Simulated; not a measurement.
A structure of WS2 on WS2 (WS2 trigonal-prismatic (1H); facing S atop S, which symmetry holds and which is mostly a maximum against sliding) off equilibrium:

```
CELL_PARAMETERS angstrom
      3.15936     0.00000     0.00000
     -1.57968     2.73608     0.00000
      0.00000     0.00000    27.38000
ATOMIC_POSITIONS crystal
  S  0.66667 0.33333 0.32871
  W  0.33333 0.66667 0.38605
  S  0.66667 0.33333 0.44339
  S  0.66667 0.33333 0.55661
  W  0.33333 0.66667 0.61395
  S  0.66667 0.33333 0.67129
```

Level of theory: PBE (plane waves to 420 eV, PAW). Spin–orbit coupling is left out. Its k-point mesh 12×12×1, Fermi–Dirac width 0.01 eV. A dipole correction is on.

### Question
What forces act on the atoms (eV/Å, in the order given)?

### Answer
```csv
atom,Fx,Fy,Fz
S1,0.000,0.000,-0.236
W2,0.000,0.000,-0.081
S3,0.000,0.000,-0.276
S4,0.000,0.000,0.276
W5,0.000,0.000,0.081
S6,0.000,0.000,0.236
```
